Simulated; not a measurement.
LiNbSe$_{2}$ (space group P6_3/mmc, No. 194; a cell from a computed database, its experimental status unchecked)

```yaml
crystal:
  lattice:
    - [3.52933, 0.00000, 0.00000]
    - [-1.76466, 3.05649, 0.00000]
    - [0.00000, 0.00000, 13.60843]
  atoms:
    - { symbol: Li, position: [0.00000, 0.00000, 0.00000] }
    - { symbol: Li, position: [0.00000, 0.00000, 0.50000] }
    - { symbol: Nb, position: [0.00000, 0.00000, 0.25000] }
    - { symbol: Nb, position: [0.00000, 0.00000, 0.75000] }
    - { symbol: Se, position: [0.33333, 0.66667, 0.12765] }
    - { symbol: Se, position: [0.66667, 0.33333, 0.87235] }
    - { symbol: Se, position: [0.66667, 0.33333, 0.62765] }
    - { symbol: Se, position: [0.33333, 0.66667, 0.37235] }
```

All numbers come from PBE/PAW, no spin-orbit coupling. Γ-centred 11×11×3 mesh, Fermi–Dirac width 0.05 eV.

- Volume per atom: 18.35 Å³
- Density: 5.83 g/cm³
- Band gap: 0.60 eV, indirect, Γ → k = (0.182, 0.182, 0) in the run's primitive reciprocal basis
- Hole mass: 0.80 mₑ along c, 0.66 mₑ across
- Total energy: -3924.875 eV/atom (σ→0; compares only within this code and set-up)

Masses are band curvatures over ±0.01 Å⁻¹ around the edge. Whether these cells are dynamically stable was not tested.
